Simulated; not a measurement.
**Effect of uniaxial strain ε_yy = +0.56 % on CdGeAs2**

The reference is CdGeAs$_{2}$ in the chalcopyrite structure (space group I-42d, No. 122; a = 6.0473 Å, c = 11.4897 Å). Axes: x, y, z lie along a, b, c of the conventional cell.

Now apply this change: the cell is stretched by 0.56 % along y with no lateral relaxation, atoms relaxed at fixed cell.

Computed with plane-wave PAW DFT at the PBE level (unnamed code 420 eV), without spin-orbit coupling. Settings: 8×8×8 k-points, 0.05 eV Fermi–Dirac smearing.

```json
[
 {"quantity": "volume per atom", "base": "26.26 Å³", "changed": "26.41 Å³", "shift": "+0.15 Å³"},
 {"quantity": "space group", "base": "I-42d (No. 122)", "changed": "I2_12_12_1 (No. 24)", "shift": "–"},
 {"quantity": "shortest interatomic distance", "base": "2.484 Å", "changed": "2.488 Å", "shift": "+0.0033 Å"},
 {"quantity": "energy relative to the base (free energy F)", "base": "0 meV/atom", "changed": "+0.2 meV/atom", "shift": "+0.2 meV/atom"},
 {"quantity": "pressure (mean of the normal stresses, compression positive)", "base": "-0.01 GPa", "changed": "-0.30 GPa", "shift": "-0.29 GPa"},
 {"quantity": "band gap (uncertain: the Fermi level lies in a band; both cells)", "base": "0.12 eV", "changed": "0.12 eV", "shift": "0.00 eV"},
 {"quantity": "stress (xx, yy, zz, yz, xz, xy; compression positive)", "base": "–", "changed": "(-0.22, -0.45, -0.23, 0.00, 0.00, 0.00) GPa", "shift": "–"}
]
```

No phonon test of stability was made. A zero or small gap of CdGeAs2 can be the functional's error rather than a property of the material.
